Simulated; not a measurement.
Mg2Si with two functionals, isotropic strain +3.99 %

Start from Mg$_{2}$Si (space group Fm-3m, No. 225; a = 6.364 Å).

(Cell as relaxed with PBE.)

Levels (PAW, earlier PAW set): PBE (420 eV, without spin-orbit coupling); r2SCAN (500 eV, no spin-orbit coupling).

Each level relaxes its own structure.

```
base                      PBE    r2SCAN
-------------------  --------  --------
volume per atom      21.48 Å³  21.23 Å³
lattice parameter a   6.364 Å   6.340 Å
band gap              0.22 eV   0.45 eV
```

It is then changed as follows: every lattice vector is stretched by 3.99 %; the atoms relax in the strained cell.

```json
[
 {"quantity": "band gap", "PBE": "0.24 eV", "r2SCAN": "(withheld)"},
 {"quantity": "pressure", "PBE": "-4.99 GPa", "r2SCAN": "(withheld)"}
]
```

Q: Given the PBE results, estimate those of r2SCAN.

A: 
- band gap, r2SCAN: 0.56 eV
- pressure, r2SCAN: -5.39 GPa

PBE's band gap lies 0.325 eV below r2SCAN's; PBE's pressure lies 0.40 GPa above r2SCAN's. Neither level is exact; r2SCAN is the comparison here, not a measurement.

No phonon test of stability was made. The zero or small gap of Mg2Si can change with the level of theory.
